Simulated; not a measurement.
```
AlSb
1.0
    0.00000     3.07875     3.07875
    3.07875     0.00000     3.07875
    3.07875     3.07875     0.00000
Al Sb
1 1
Direct
  0.00000   0.00000   0.00000
  0.75000   0.75000   0.75000
```

Levels: band masses from the program with PBEsol with spin-orbit coupling, rigid bands; dielectric response from LDA.

Q: Estimate the Fröhlich constants and the polar-limited mobilities at 300 K.

A: electrons: mass 0.36 mₑ, α = 0.096, about 1480 cm²/(V·s) by the iterated Boltzmann equation for weak coupling; holes: mass 0.39 mₑ, α = 0.100, about 1320 cm²/(V·s) by the iterated Boltzmann equation for weak coupling (ε∞ 11.7, static ε 13.1, LO 41 meV).

Model: isotropic Fröhlich coupling of one parabolic band to one effective longitudinal optical (LO) phonon, from the dielectric constants and phonon modes at the zone centre, chosen so that α equals the sum over the polar modes. Acoustic, nonpolar, intervalley and impurity scattering are left out, and they lower the mobility further; with several valleys or bands the averaged mass is a rough stand-in. Semilocal functionals tend to overestimate ε∞, which makes α low and the mobility high.
